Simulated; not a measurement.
Gap of an H-capped BN nanowire along [111], 38 atoms a period besides the caps at several levels, all on one geometry.

Levels: PBE (plane waves to 420 eV, PAW); r2SCAN (plane waves to 500 eV, PAW); HSE06 run with an electronic-structure code. Unmarked values and the geometry are of the first. Mesh 1×1×6. No spin polarisation. Periodic along z alone, with about 11 Å of vacuum beside it. An idealised model, cut from the bulk lattice. Symmetry and one short period hold its shape; lower forms weren't sought. HSE06 ran on a 1×1×3 mesh and at PBE's edge points.

| level | gap (eV) |
|---|---|
| PBE | 5.00 |
| r2SCAN | 5.70 |
| HSE06 | [?] |

Question: Fill in the missing entries.

Answer: 
- HSE06, gap (eV): 6.09
